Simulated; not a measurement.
**Worked example: self-consistent single point of ZnCo (P3m1, 2 atoms in the cell) in the unnamed code**

Method of the run: PBEsol, default PAW files made with PBE (plane waves; the unnamed code).

This input was run:

Unnamed-code input:
```yaml
# ZnCo
crystal:
  lattice:
    - [2.620256, 0.000000, 0.000000]
    - [-1.310128, 2.269209, 0.000000]
    - [0.000000, 0.000000, 4.192538]
  atoms:
    - { symbol: Zn, position_ang: [1.310129, 0.756402, 0.050000] }
    - { symbol: Co, position_ang: [0.000000, 0.000000, 2.096269], spin: 3.0 }
basis:
  ecutwfc: 420.0
kpoints:
  mp_grid:
    grid: [12, 12, 7]
hamiltonian:
  xc: pbesol
  pseudopotentials:
    kind: paw
magnetization:
  spin_polarized: true
scf:
  occupations:
    method: gaussian
    width: 0.1
output:
  forces: true
  eigenvalues: true
  stress: true
```

The program printed (abridged):

```
WARN the atoms were moved onto the symmetric positions of the space group found under crystal.symmetry.tolerance 1.0e-5 (fractional …
WARN dft: RAYON_NUM_THREADS=1 ignored (pool sized by the plan → 1); use --threads N
Pseudopotentials: kind: paw
Pseudopotential: Zn, paw, valence charge 12
Pseudopotential: Co, paw, valence charge 17
Crystal: 2 atoms, lattice volume = 24.928 Å³
Basis set: ecut = 420 eV, 513 PW (Γ), exchange–correlation on 36×36×60 points (8 copies of the dense FFT grid, shifted against one another)
Bands: 20, of which v1, the nominal top of the filled ones, is band 15 counted from 1 (14 counted from 0)
Symmetry: 6 space group operations
Space group: P3m1 (ITA 156), of the structure as read, at distance tolerance 2.9e-5 Å
Magnetic group: BNS 156.49 (UNI 1279), of the structure as read, at distance tolerance 2.9e-5 Å
k-points: 112 of 1008 (time reversal used)
PAW frozen core: Zn, regenerated for the run's functional, and the local potential with it
PAW frozen core: Co, regenerated for the run's functional, and the local potential with it
Initial density: superposition of atomic densities (chi_scale 0.1, normalization cell)
Starting moments: Σ|m| = 3 μB on 1 of 2 sites
Initial wavefunctions: pseudopotential atomic-orbital guess
Eigensolver: davidson
Functional: x = pbesol(κ = 0.804, μ = 0.12345679012345678), c = pbesol(β = 0.046)
SCF iter   1: F=—  HF=-8373.766556 eV  |F-HF|=—  |Δ(HF+E_count)|=         —  Δρ=1.24e-1 (↑1.24e-1 ↓1.00e-1)  dr2=2.24e0  dr2_m=2.45e0  M=1.577 μB ∫|m|=1.749 μB  β_m=0.30  ethr=3.10e-3  ⟨swp⟩=5.3  Hψ=18600  notcnv=0
Mixer restart at iter 1: flushing history
all-band conjugate gradients solve this SCF's bands
preconditioner: auto → none
SCF iter   2: F=—  HF=-8373.554503 eV  |F-HF|=—  |Δ(HF+E_count)|=   2.12e-1  Δρ=8.51e-2 (↑7.66e-2 ↓8.51e-2)  dr2=1.09e0  dr2_m=1.40e0  M=1.508 μB ∫|m|=1.688 μB  β_m=0.59  ethr=3.10e-3  ⟨swp⟩=2.0  Hψ=9308  notcnv=0  defer=167
SCF iter   3: F=—  HF=-8374.397503 eV  |F-HF|=—  |Δ(HF+E_count)|=   8.43e-1  Δρ=7.17e-2 (↑7.17e-2 ↓6.01e-2)  dr2=2.87e0  dr2_m=1.09e-2  M=1.557 μB ∫|m|=1.757 μB  β_m=0.46  ethr=3.10e-3  ⟨swp⟩=3.2  Hψ=10005  notcnv=0  defer=170
SCF iter   4: F=—  HF=-8373.833938 eV  |F-HF|=—  |Δ(HF+E_count)|=   5.64e-1  Δρ=3.63e-2 (↑1.72e-2 ↓3.63e-2)  dr2=5.82e-1  dr2_m=2.76e-2  M=1.396 μB ∫|m|=1.595 μB  β_m=0.35  ethr=3.10e-3  ⟨swp⟩=3.5  Hψ=10951  notcnv=0  defer=169
SCF iter   5: F=—  HF=-8373.774378 eV  |F-HF|=—  |Δ(HF+E_count)|=   5.96e-2  Δρ=5.56e-3 (↑3.41e-3 ↓5.56e-3)  dr2=1.62e-2  dr2_m=6.37e-4  M=1.425 μB ∫|m|=1.629 μB  β_m=0.68  ethr=2.01e-3  ⟨swp⟩=2.1  Hψ=7267  notcnv=0  defer=173
SCF iter   6: F=—  HF=-8373.781263 eV  |F-HF|=—  |Δ(HF+E_count)|=   6.88e-3  Δρ=2.88e-3 (↑2.25e-3 ↓2.88e-3)  dr2=3.26e-3  dr2_m=2.06e-4  M=1.428 μB ∫|m|=1.634 μB  β_m=0.84  ethr=5.60e-5  ⟨swp⟩=2.0  Hψ=9284  notcnv=0  defer=171
SCF iter   7: F=—  HF=-8373.781372 eV  |F-HF|=—  |Δ(HF+E_count)|=   1.09e-4  Δρ=1.16e-3 (↑1.16e-3 ↓7.05e-4)  dr2=1.39e-3  dr2_m=8.16e-5  M=1.425 μB ∫|m|=1.631 μB  β_m=0.73  ethr=1.12e-5  ⟨swp⟩=2.0  Hψ=6840  notcnv=0  defer=174
SCF iter   8: F=—  HF=-8373.780933 eV  |F-HF|=—  |Δ(HF+E_count)|=   4.38e-4  Δρ=3.24e-4 (↑2.34e-4 ↓3.24e-4)  dr2=1.57e-4  dr2_m=3.08e-6  M=1.426 μB ∫|m|=1.631 μB  β_m=0.61  ethr=4.78e-6  ⟨swp⟩=2.0  Hψ=6756  notcnv=0  defer=171
SCF iter   9: F=—  HF=-8373.780893 eV  |F-HF|=—  |Δ(HF+E_count)|=   4.06e-5  Δρ=1.07e-4 (↑6.94e-5 ↓1.07e-4)  dr2=3.70e-6  dr2_m=1.48e-6  M=1.426 μB ∫|m|=1.631 μB  β_m=0.57  ethr=5.40e-7  ⟨swp⟩=2.7  Hψ=6814  notcnv=0  defer=171
SCF iter  10: F=—  HF=-8373.780894 eV  |F-HF|=—  |Δ(HF+E_count)|=   1.12e-6  Δρ=3.08e-5 (↑2.08e-5 ↓3.08e-5)  dr2=2.18e-7  dr2_m=6.63e-8  M=1.426 μB ∫|m|=1.631 μB  β_m=0.79  ethr=1.28e-8  ⟨swp⟩=2.5  Hψ=6865  notcnv=0  defer=171
SCF iter  11: F=—  HF=-8373.780894 eV  |F-HF|=—  |Δ(HF+E_count)|=   3.18e-7  Δρ=8.99e-6 (↑8.15e-6 ↓8.99e-6)  dr2=2.97e-8  dr2_m=3.60e-9  M=1.426 μB ∫|m|=1.631 μB  β_m=0.74  ethr=7.53e-10  ⟨swp⟩=2.4  Hψ=7342  notcnv=0  defer=171
SCF iter  12: F=-8373.780894 eV  HF=-8373.780894 eV  |F-HF|=2.22e-8  |Δ(HF+E_count)|=   4.40e-9  Δρ=5.99e-6 (↑4.80e-6 ↓5.99e-6)  dr2=1.51e-8  dr2_m=3.00e-10  M=1.426 μB ∫|m|=1.631 μB  ethr=1.02e-10  ⟨swp⟩=6.2  Hψ=19428  notcnv=0
SCF 1 converged in 12 iterations: F = -8373.780894 eV  dr2 = 1.51e-8
SCF converged after 12 iterations
Magnetization: 1.4261 μB (15.2131 up, 13.7869 down)
Absolute magnetization: 1.6322 μB (∫|ρ↑−ρ↓|, with the PAW one-centre terms)
Spin contamination: 0.0451 ħ² per cell (⟨S²⟩ above its minimum at these occupations)
Per-site moments (μB) at R_I (Å): [(-0.024650478771692765, 1.0497130631869953), (1.5190126936289736, 1.0497130631869953)]
Free energy (F): -8373.780894 eV
Harris-Foulkes:  -8373.780894 eV  (|F-HF|=2.22e-8)
Internal energy: -8373.768540 eV  (E = F + TS)
E sigma→0 (E₀):  -8373.774717 eV
Entropy (-TS):   -0.012354 eV (-6.177 meV/atom)
Fermi energy:    14.565967 eV
--- Per-component energies (eV) ---
  E_band       = -214.978623
  E_kinetic    = 583.485797
  E_local      = -4566.424023  (includes V_loc(G=0)·N_el)
  E_nonlocal   = 1069.087307
  E_hartree    = 1916.846798
  E_xc         = -293.759202
  E_vxc        = -257.373544  (∫ρ·V_xc dr)
  E_paw        = -3270.205738  (= ΣΔE_a)
  E_vpaw       = -877.437752  (= ΣTr[D̂ρ^β])
  E_aug_tail   = -0.000308  (compensation charges beyond the density's cutoff)
  E_ewald      = -3813.784946
  E_core_change = 0.985774  (= ΣΔE_core)
  E_smearing   = -0.012354  (= −TS)
  E_closure    = -0.000000  (closes the sum)
  Σ components = -8373.780894   (vs F -8373.780894, Δ=0.00e0)
--- Forces (eV/Å), atoms counted from 1 ---
  atom   1  Zn     0.00000000     0.00000000    -0.34839052
  atom   2  Co    -0.00000000    -0.00000000     0.34839705
  max |Σ_I F_I| component: 6.53e-6 eV/Å
--- Stress (GPa, compression-positive) ---
       -9.738795      -0.000000       0.000000
        0.000000      -9.738795       0.000000
        0.000000       0.000000      -8.445229
  P = ⅓ Tr σ = -9.3076 GPa (-93.076 kbar)
  The stress holds the Pulay correction. Without it, at fixed plane waves, as pw.x and ABINIT print it: P = -9.4528 GPa
--- Band table (eV; the first three rows and the last of 224) ---
  k-point 0 ↑: bands = ["-80.8781", "-44.2420", "-44.2266", "-44.2266", "4.4224", "6.7233", "7.2245", "7.2245", "7.7716", "7.7716", "11.0473", "12.4143", "12.4143", "12.9725", "13.1966", "13.1966", "17.6191", "33.5506", "33.5506", "34.1538"]
  k-point 1 ↑: bands = ["-80.8781", "-44.2420", "-44.2266", "-44.2266", "4.5810", "6.7527", "7.2220", "7.2220", "7.7707", "7.7707", "10.6666", "12.4218", "12.4218", "12.4393", "13.1941", "13.1941", "18.8472", "33.6828", "33.6828", "34.1807"]
  k-point 2 ↑: bands = ["-80.8780", "-44.2422", "-44.2266", "-44.2266", "5.0052", "6.8699", "7.2164", "7.2164", "7.7686", "7.7686", "9.4803", "12.0160", "12.4395", "12.4395", "13.1876", "13.1876", "21.4123", "31.5848", "34.0055", "34.0055"]
  k-point 111 ↓: bands = ["-79.0709", "-42.5602", "-42.5408", "-42.5401", "7.0927", "7.1614", "7.1871", "7.2234", "7.5360", "12.7315", "12.7894", "12.8768", "13.3660", "14.2007", "16.2475", "18.2708", "18.7494", "19.9211", "20.6726", "21.7223"]
```

The run converged in 12 iterations.

The starting cell comes from a database of computed structures (which also holds hypothetical and non-ambient phases and stackings), without a prior relaxation at this level. Its lattice was rescaled by up to half a per cent. One atom was moved a little off its site on purpose. With one magnetic atom in the cell only a parallel order is possible. With a pressure of about -9 GPa the cell is away from its equilibrium volume at this level. The unnamed code's pressure includes its estimate of the finite-basis (Pulay) stress.
